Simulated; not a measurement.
Electronic density of states of amorphous zirconia (Zr16O32), density 5.23 g/cm³, on a 2×2×2 Γ-centred mesh with a Gaussian width of 0.1 eV; energies count from the Fermi level, whose place inside the gap is arbitrary. Cell and mesh are small, so fine structure isn't converged. Method: PBE, scalar-relativistic without spin-orbit coupling (plane waves to 420 eV, PAW). Sampling: a 2×2×2 Γ-centred mesh; Fermi-Dirac width 0.02 eV; no spin polarisation.

The cell was made by melting and quenching with the CHGNet potential and then relaxed with DFT. O atoms were pushed apart under 1.9 Å during the dynamics, to hinder bonds among them. The hot cell started wider than the set density and was brought back towards it in steps. It is the lowest in DFT energy of 2 quenches. It is a model cell: composition and starting density were chosen by hand, and all elements were melted together. No dispersion term was used. Its density started from a set value of 4.99 and ended at 5.23 g/cm³. The quench (nominally 480 K/ps over its main leg) was far faster than any real one, so the model tends to hold more defects than a real film. A cell of this size samples the disorder only roughly. Volume and shape were free in the relaxation.

```csv
E - EF (eV),states/(eV atom)
-12.00,0.00
-11.90,0.00
-11.80,0.00
-11.70,0.00
-11.60,0.00
-11.50,0.00
-11.40,0.00
-11.30,0.00
-11.20,0.00
-11.10,0.00
-11.00,0.00
-10.90,0.00
-10.80,0.00
-10.70,0.00
-10.60,0.00
-10.50,0.00
-10.40,0.00
-10.30,0.00
-10.20,0.00
-10.10,0.00
-10.00,0.00
-9.90,0.00
-9.80,0.00
-9.70,0.00
-9.60,0.00
-9.50,0.00
-9.40,0.00
-9.30,0.00
-9.20,0.00
-9.10,0.00
-9.00,0.00
-8.90,0.00
-8.80,0.00
-8.70,0.00
-8.60,0.00
-8.50,0.00
-8.40,0.00
-8.30,0.00
-8.20,0.00
-8.10,0.00
-8.00,0.00
-7.90,0.00
-7.80,0.00
-7.70,0.00
-7.60,0.00
-7.50,0.00
-7.40,0.00
-7.30,0.00
-7.20,0.00
-7.10,0.00
-7.00,0.00
-6.90,0.00
-6.80,0.01
-6.70,0.09
-6.60,0.32
-6.50,0.57
-6.40,0.70
-6.30,0.67
-6.20,0.70
-6.10,0.72
-6.00,0.73
-5.90,0.81
-5.80,0.86
-5.70,0.91
-5.60,0.92
-5.50,0.95
-5.40,1.01
-5.30,0.98
-5.20,0.91
-5.10,0.80
-5.00,0.75
-4.90,0.85
-4.80,0.92
-4.70,0.86
-4.60,0.84
-4.50,0.81
-4.40,0.82
-4.30,0.78
-4.20,0.79
-4.10,0.93
-4.00,0.94
-3.90,0.83
-3.80,0.89
-3.70,0.98
-3.60,0.96
-3.50,0.99
-3.40,1.00
-3.30,1.02
-3.20,1.05
-3.10,0.95
-3.00,0.90
-2.90,0.92
-2.80,0.99
-2.70,0.98
-2.60,0.91
-2.50,0.81
-2.40,0.79
-2.30,0.78
-2.20,0.73
-2.10,0.62
-2.00,0.44
-1.90,0.30
-1.80,0.17
-1.70,0.03
-1.60,0.00
-1.50,0.00
-1.40,0.00
-1.30,0.00
-1.20,0.00
-1.10,0.00
-1.00,0.00
-0.90,0.00
-0.80,0.00
-0.70,0.00
-0.60,0.00
-0.50,0.00
-0.40,0.00
-0.30,0.00
-0.20,0.00
-0.10,0.00
0.00,0.00
0.10,0.00
0.20,0.00
0.30,0.00
0.40,0.00
0.50,0.00
0.60,0.00
0.70,0.00
0.80,0.00
0.90,0.00
1.00,0.00
1.10,0.00
1.20,0.00
1.30,0.00
1.40,0.00
1.50,0.00
1.60,0.00
1.70,0.03
1.80,0.18
1.90,0.35
2.00,0.50
2.10,0.55
2.20,0.54
2.30,0.66
2.40,0.78
2.50,0.82
2.60,0.82
2.70,0.78
2.80,0.73
2.90,0.75
3.00,0.78
3.10,0.75
3.20,0.76
3.30,0.80
3.40,0.80
```

The gap on this mesh is 3.66 eV; the broadening fills part of it in the curve.
